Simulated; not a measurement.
The reference is PbTe in the rock salt structure (space group Fm-3m, No. 225; a = 6.569 Å). Axes: x, y, z lie along the cube axes.

Computed with DFT with PBE, PAW potentials and a 420 eV plane-wave cutoff, spin-orbit coupling left out.

Base values:

Smallest direct gap: 0.83 eV
Band gap: 0.83 eV

The change: a pure shear with ε_xy = ε_yx = 0.0086, atoms relaxed at fixed cell.

Problem. What happens to the stress?

Solution. The stress (xx, yy, zz, yz, xz, xy; compression positive) comes out as (0.00, 0.00, -0.01, 0.00, 0.00, -0.24) GPa.

Problem. What happens to the smallest direct gap?

Solution. The smallest direct gap stays essentially unchanged (0.83 eV against 0.82 eV).

Problem. Estimate the effect on the energy relative to the base.

Solution. The energy rises by 0.5 meV/atom.

Problem. What does the calculation give for the band gap after the change?

Solution. The band gap drops by 0.08 eV (0.83 eV → 0.75 eV).

With Pb and Te present, leaving out spin-orbit coupling can change the band edges. The cells carry an imposed strain or load. Whether these cells are dynamically stable was not tested.
